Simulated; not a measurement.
Cell and atoms of liquid or glassy (it is in mid-quench) Si₂₆O₄₆: The frame is taken from the quench, at a set temperature of 2320 K (mean kinetic temperature of the ramp that ends there 2332 K), run with the CHGNet potential and a short-range wall. O atoms were pushed apart under 1.9 Å during the dynamics, to hinder bonds among them. The volume is set by the preparation, not predicted. It is a model cell: composition and starting density were chosen by hand, and all elements were melted together. Formal charges leave 12 electrons over. Levels lie close to the Fermi energy in this frame, and no moments were tried. The stretch lasted under a few ps.

```xyz
72
Lattice="10.2755 0.0000 0.0000 0.0000 10.2755 0.0000 0.0000 0.0000 10.2755" Properties=species:S:1:pos:R:3 pbc="T T T"
Si     6.0063     3.0430     2.1675
Si     7.6437     7.0628     3.3338
Si     7.2111     7.8499     9.0203
Si     3.1303     1.0087     9.4314
Si     6.7053     5.0505     9.8688
Si     2.3290     8.3830     1.6267
Si     4.1385     5.2890     8.9538
Si     1.6148     0.0197     4.2932
Si     1.7210     2.8780     3.7677
Si     4.3093     9.1279     0.7079
Si     3.4560     7.3974     4.4084
Si     9.1140     3.6985     3.9262
Si     6.4968     4.4210     4.7916
Si     0.1712     5.9715     2.2352
Si     3.0712     3.4656     0.9815
Si     5.3885     8.5593     3.4346
Si     7.9381     1.1766     2.4397
Si    10.2391     8.8341     9.6547
Si     9.8923     5.4532     9.6105
Si     3.6216     4.5669     5.9532
Si     3.9833     0.1875     6.5025
Si     0.4171     6.5072     7.0404
Si     8.8990     9.6740     4.7730
Si     2.6301     8.7245     8.5111
Si     6.8649    10.1208     7.0031
Si     8.1565     0.2791     9.6496
O      6.8623     5.8100     4.2524
O      5.3539     4.3961     5.8762
O      6.3634     7.6101     2.5210
O      8.4695     0.6265     0.9237
O      6.4072     1.4608     2.1168
O      1.0705     8.5987     0.5243
O      2.2394     3.8173     2.5020
O      3.4599     5.0158     7.5810
O      0.2386     3.0855     4.5176
O      8.2700     9.9313     6.1336
O      8.5269     7.8693     4.6174
O      8.8874     7.1436     9.5185
O      5.5709     0.1025     6.0098
O      0.3458    10.1961     5.1045
O      2.1207    10.1393     9.1875
O      7.2179     8.6425     7.6104
O      0.2011     5.4440     0.8081
O      3.3125     4.6498    10.1007
O      8.6238     0.1284     3.4909
O      4.5425     2.9802     1.5501
O      0.4745     5.2501     8.2765
O      3.0476     0.2518     5.1297
O      7.3174     0.7336     8.0869
O      8.6593     2.5453     2.8279
O      1.0822     8.0976     8.3449
O      2.0522     9.3478     2.8938
O      5.9992     3.5196     3.6582
O      2.8379     3.2132     5.0019
O      5.3247     8.2704     4.9662
O     10.2319     4.6740     3.1442
O      7.2261     9.2204    10.0142
O      3.6827     5.9451     5.0405
O      8.8792     6.9023     2.3056
O      6.3320     6.8257     9.8889
O      1.7137     1.4248     3.3626
O      2.5324     2.2134    10.2679
O      5.6144     4.4605     8.7282
O      7.8653     3.7509     4.8129
O      3.7446     1.2956     7.7149
O      1.2689     7.2260     2.4704
O      3.1529     8.7988     6.9514
O      9.6134    10.2525     9.2285
O      4.1741     0.2797     0.0699
O      3.7423     7.9343     9.6312
O      8.4019     4.7576     9.6988
O      6.6962     4.1593     1.0470
```

These are PBE, scalar-relativistic without spin-orbit coupling (plane waves to 420 eV, PAW) values and carry that method's errors. Sampling: the zone centre alone; Fermi-Dirac width 0.1 eV; no spin polarisation. One k-point is coarse where levels lie close to the Fermi energy, as here: forces can move by some tenths of an eV/Å on a denser mesh.

Task: What static pressure (without the ions' kinetic part) does the frame have on this sampling and cutoff?

Result: 31.9 kbar

Task: What forces act on the atoms?

Result: 
```json
[
 {"atom": "Si1", "Fx": "-0.85", "Fy": "1.78", "Fz": "-2.73"},
 {"atom": "Si2", "Fx": "2.01", "Fy": "-1.00", "Fz": "3.25"},
 {"atom": "Si3", "Fx": "2.49", "Fy": "1.85", "Fz": "2.15"},
 {"atom": "Si4", "Fx": "1.45", "Fy": "2.59", "Fz": "-2.95"},
 {"atom": "Si5", "Fx": "1.34", "Fy": "-0.82", "Fz": "1.28"},
 {"atom": "Si6", "Fx": "-3.13", "Fy": "-0.92", "Fz": "2.81"},
 {"atom": "Si7", "Fx": "2.84", "Fy": "1.75", "Fz": "-0.45"},
 {"atom": "Si8", "Fx": "6.38", "Fy": "0.54", "Fz": "-5.35"},
 {"atom": "Si9", "Fx": "0.11", "Fy": "4.55", "Fz": "2.98"},
 {"atom": "Si10", "Fx": "1.25", "Fy": "-3.90", "Fz": "1.25"},
 {"atom": "Si11", "Fx": "-0.20", "Fy": "1.24", "Fz": "0.49"},
 {"atom": "Si12", "Fx": "5.36", "Fy": "-2.49", "Fz": "-2.31"},
 {"atom": "Si13", "Fx": "-3.52", "Fy": "1.93", "Fz": "1.61"},
 {"atom": "Si14", "Fx": "-1.70", "Fy": "5.77", "Fz": "3.63"},
 {"atom": "Si15", "Fx": "0.97", "Fy": "-0.58", "Fz": "1.60"},
 {"atom": "Si16", "Fx": "-1.88", "Fy": "1.15", "Fz": "-2.84"},
 {"atom": "Si17", "Fx": "2.66", "Fy": "-1.00", "Fz": "-2.35"},
 {"atom": "Si18", "Fx": "2.23", "Fy": "-3.66", "Fz": "-0.73"},
 {"atom": "Si19", "Fx": "-4.64", "Fy": "1.72", "Fz": "-0.12"},
 {"atom": "Si20", "Fx": "1.99", "Fy": "-0.99", "Fz": "-1.55"},
 {"atom": "Si21", "Fx": "-2.71", "Fy": "-1.97", "Fz": "-1.00"},
 {"atom": "Si22", "Fx": "0.35", "Fy": "0.20", "Fz": "0.39"},
 {"atom": "Si23", "Fx": "3.88", "Fy": "-5.99", "Fz": "2.01"},
 {"atom": "Si24", "Fx": "1.21", "Fy": "-2.09", "Fz": "0.15"},
 {"atom": "Si25", "Fx": "0.39", "Fy": "-4.37", "Fz": "-5.33"},
 {"atom": "Si26", "Fx": "-5.44", "Fy": "-0.36", "Fz": "0.18"},
 {"atom": "O27", "Fx": "1.87", "Fy": "4.96", "Fz": "-2.20"},
 {"atom": "O28", "Fx": "-1.57", "Fy": "-0.91", "Fz": "1.67"},
 {"atom": "O29", "Fx": "0.85", "Fy": "0.30", "Fz": "-0.05"},
 {"atom": "O30", "Fx": "-0.23", "Fy": "2.04", "Fz": "1.59"},
 {"atom": "O31", "Fx": "-0.49", "Fy": "-0.20", "Fz": "0.51"},
 {"atom": "O32", "Fx": "-1.54", "Fy": "0.59", "Fz": "-0.58"},
 {"atom": "O33", "Fx": "0.82", "Fy": "-0.32", "Fz": "-3.36"},
 {"atom": "O34", "Fx": "-2.46", "Fy": "-1.30", "Fz": "-4.83"},
 {"atom": "O35", "Fx": "0.18", "Fy": "-1.54", "Fz": "2.17"},
 {"atom": "O36", "Fx": "-1.53", "Fy": "2.57", "Fz": "0.85"},
 {"atom": "O37", "Fx": "-0.53", "Fy": "2.72", "Fz": "-1.24"},
 {"atom": "O38", "Fx": "1.86", "Fy": "2.22", "Fz": "-1.08"},
 {"atom": "O39", "Fx": "-0.09", "Fy": "1.06", "Fz": "2.15"},
 {"atom": "O40", "Fx": "-5.35", "Fy": "-2.18", "Fz": "1.48"},
 {"atom": "O41", "Fx": "-2.20", "Fy": "-1.22", "Fz": "-1.53"},
 {"atom": "O42", "Fx": "-1.91", "Fy": "-3.69", "Fz": "0.70"},
 {"atom": "O43", "Fx": "1.36", "Fy": "-1.72", "Fz": "-4.94"},
 {"atom": "O44", "Fx": "-2.46", "Fy": "-1.64", "Fz": "4.09"},
 {"atom": "O45", "Fx": "-2.26", "Fy": "2.07", "Fz": "-4.22"},
 {"atom": "O46", "Fx": "-2.70", "Fy": "0.18", "Fz": "-0.85"},
 {"atom": "O47", "Fx": "0.16", "Fy": "0.55", "Fz": "0.04"},
 {"atom": "O48", "Fx": "0.31", "Fy": "0.18", "Fz": "1.06"},
 {"atom": "O49", "Fx": "2.19", "Fy": "5.63", "Fz": "7.92"},
 {"atom": "O50", "Fx": "-0.08", "Fy": "1.24", "Fz": "-0.57"},
 {"atom": "O51", "Fx": "-1.86", "Fy": "-0.53", "Fz": "0.36"},
 {"atom": "O52", "Fx": "-0.69", "Fy": "2.58", "Fz": "2.72"},
 {"atom": "O53", "Fx": "-2.82", "Fy": "-2.32", "Fz": "-3.36"},
 {"atom": "O54", "Fx": "1.06", "Fy": "2.66", "Fz": "1.87"},
 {"atom": "O55", "Fx": "-0.53", "Fy": "-1.54", "Fz": "1.04"},
 {"atom": "O56", "Fx": "-2.39", "Fy": "2.58", "Fz": "-0.38"},
 {"atom": "O57", "Fx": "0.23", "Fy": "-0.68", "Fz": "-0.76"},
 {"atom": "O58", "Fx": "-0.86", "Fy": "-1.46", "Fz": "0.49"},
 {"atom": "O59", "Fx": "1.49", "Fy": "-2.20", "Fz": "-0.50"},
 {"atom": "O60", "Fx": "0.18", "Fy": "-3.66", "Fz": "-0.38"},
 {"atom": "O61", "Fx": "-0.26", "Fy": "-4.14", "Fz": "-0.84"},
 {"atom": "O62", "Fx": "-0.70", "Fy": "1.71", "Fz": "0.73"},
 {"atom": "O63", "Fx": "1.65", "Fy": "0.62", "Fz": "1.85"},
 {"atom": "O64", "Fx": "4.47", "Fy": "-1.52", "Fz": "4.36"},
 {"atom": "O65", "Fx": "-0.29", "Fy": "-0.76", "Fz": "1.78"},
 {"atom": "O66", "Fx": "-0.30", "Fy": "-3.67", "Fz": "-0.14"},
 {"atom": "O67", "Fx": "1.83", "Fy": "2.48", "Fz": "1.22"},
 {"atom": "O68", "Fx": "3.38", "Fy": "-0.84", "Fz": "-2.05"},
 {"atom": "O69", "Fx": "2.19", "Fy": "2.16", "Fz": "-0.05"},
 {"atom": "O70", "Fx": "-1.23", "Fy": "2.09", "Fz": "-1.84"},
 {"atom": "O71", "Fx": "-0.98", "Fy": "-0.24", "Fz": "-1.24"},
 {"atom": "O72", "Fx": "-0.61", "Fy": "0.17", "Fz": "0.29"}
]
```
(forces in eV/Å)
